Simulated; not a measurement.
## A short convergence ladder for SrF₂ (I4mm, 3 atoms in the cell)

```yaml
crystal:
  lattice:
    - [0.00000, 2.88550, 2.88550]
    - [2.88550, 0.00000, 2.88550]
    - [2.88550, 2.88550, 0.00000]
  atoms:
    - { symbol: Sr, position: [0.00866, 0.00866, 0.99134] }
    - { symbol: F, position: [0.25000, 0.25000, 0.25000] }
    - { symbol: F, position: [0.75000, 0.75000, 0.75000] }
```

Base method: PBE (plane waves, PAW).

Base settings: basis.ecutwfc = 420 eV; kpoints.mp_grid.grid = 7 7 7; hamiltonian.xc = pbe; hamiltonian.pseudopotentials = {kind: paw} (the program's default PAW files); scf.occupations.method = fermi_dirac; scf.occupations.width = 0.02 eV.

**The width of Fermi-Dirac smearing**

The mesh stays at the base's, so the ladder's end is converged at best in this setting alone.

Only quantities that move along the ladder and can be compared are tabulated.

```csv
scf.occupations.width,free energy less the last step's (meV/atom),pressure (GPa),gap on the mesh (eV)
1 eV,-36.05,4.18,7.070
0.5 eV,-0.19,3.28,7.049
0.2 eV,0.00,3.27,7.048
0.1 eV,0.00,3.27,7.048
```

Widest scf.occupations.width that holds the pressure within 0.1 GPa of the last step, with all finer ones: 0.5 eV; the step before is off by 0.91 GPa.

Widest scf.occupations.width that holds the free energy within 2 meV/atom of the last step, with all finer ones: 0.5 eV; the step before is off by 36 meV/atom.

Widest scf.occupations.width that holds the gap on the mesh within 0.02 eV of the last step, with all finer ones: 0.5 eV; the step before is off by 0.022 eV.

On the base run: the starting cell has typed, rounded lattice constants, without a prior relaxation at this level. Its lattice was rescaled by up to half a per cent. One atom was moved a little off its site on purpose. In the base run, with a pressure of about 3 GPa the cell is away from its equilibrium volume at this level. The program's pressure includes its estimate of the finite-basis (Pulay) stress.

Keys are those of the program.
